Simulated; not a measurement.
Consider an 8-atom supercell of ZnSiP2 in the chalcopyrite structure (space group I-42d, No. 122; a = 5.419 Å, c = 10.539 Å) at its relaxed geometry.

Method: PBE, spin-orbit coupling left out, earlier PAW set.

Before the change:

The pressure is 0.0 GPa and the mean distance from the defect site to its nearest host atoms is 2.27 Å.

Perturbation: a neutral P on a Si site (antisite), atoms relaxed at fixed cell, starting from a slightly rattled geometry.

Tabulated Pauling electronegativity and covalent radius: Si 1.90, 1.11 Å; P 2.19, 1.07 Å.

Question: Predict the new pressure and mean distance from the defect site to its nearest host atoms.

Answer: The pressure goes from zero to 0.5 GPa; the mean distance from the defect site to its nearest host atoms grows by 0.03 Å to 2.30 Å.

In so small a cell the defect repeats every few ångströms: this is an ordered compound, not a dilute defect. A case with no gap was solved on a k-mesh chosen for an insulator, which is coarse for it. Seeded moments were not kept for P on a Si site (antisite). The defect cell is spin-polarised and ends with 0.0 μB.
